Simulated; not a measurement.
## TiAl under a change: x(B) = 0.25, 8 atoms, Pmmm

Start from TiAl (space group P4/mmm, No. 123; a = 2.8241 Å, c = 4.0706 Å).

The other end (x = 1) is TiB (space group P4/mmm, No. 123; a hypothetical phase, not in the database extracts checked): 10.64 Å³/atom, gap zero; this end may not be an ambient phase.

Now apply this change: a fraction x = 0.25 of the Al sites is given to B, ordered in a cell of 8 atoms (starting symmetry Pmmm) and fully relaxed.

Level of theory: PBE (PAW, spin-orbit coupling left out), earlier PAW set. Settings: 17×9×6 k-points, 0.05 eV Fermi–Dirac smearing, for the changed cell.

The volume per atom decreases by 1.405 Å³ (16.23 Å³ → 14.83 Å³) and the density increases by 0.137 g/cm³, from 3.83 g/cm³ to 3.96 g/cm³. The shortest interatomic distance shrinks by 26.6 pm (282.4 pm → 255.8 pm) and the band gap remains zero. The mixing energy is +0.08 eV/atom (to 0.01 eV only: unlike meshes or grids) (against an end that may be hypothetical) and the deviation of the volume from the linear (Vegard-type) interpolation amounts to -0.1 %.

Each cell is one ordered arrangement of few atoms, which overstates ordering effects compared with a random alloy. Stability against distortions was not tested. All final runs are without spin polarisation. An odd electron count without spin: TiAl and TiB. Ti4Al3B has a high density of states at the Fermi level and may be magnetic at this level.
